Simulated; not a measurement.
Fermi-surface figures of metals: Ir (Pm-3m) under several functionals (unnamed code without spin-orbit coupling). The PBE cell:

```yaml
crystal:
  lattice:
    - [2.57150, 0.00000, 0.00000]
    - [0.00000, 2.57150, 0.00000]
    - [0.00000, 0.00000, 2.57150]
  atoms:
    - { symbol: Ir, position: [0.00000, 0.00000, 0.00000] }
```

```tsv
Functional	cell relaxed with	volume (Å³/atom)	density of states at the Fermi level per atom	Drude plasma energy	root-mean-square Fermi velocity	resistivity times mean free path
PBE	PBE	17.00	1.51 states/eV	12.7 eV	8.3 ×10⁵ m/s	2.8 ×10⁻¹⁶ Ω·m²
r2SCAN	PBEsol	16.43	1.37 states/eV	13.3 eV	9.0 ×10⁵ m/s	2.7 ×10⁻¹⁶ Ω·m²
```

For the density of states at the Fermi level per atom, PBE gives 1.51 states/eV and r2SCAN 1.37 states/eV: PBE lies 10 % above.

The PBE and r2SCAN rows stand on cells whose volumes differ by 3.5 %, so the difference holds the effect of the cell as well as that of the functional.

Metals at this level; values at 300 K, both spins, means over directions. As a rough test of the mesh, the Fermi surface's area from every second k point differs by about 2 %. The product of resistivity and mean free path takes one path for all states. Spin-orbit coupling is left out.

Ir (Pm-3m) is not the form stable at room temperature and pressure; it is a metastable, high-pressure, high- or low-temperature or hypothetical form.
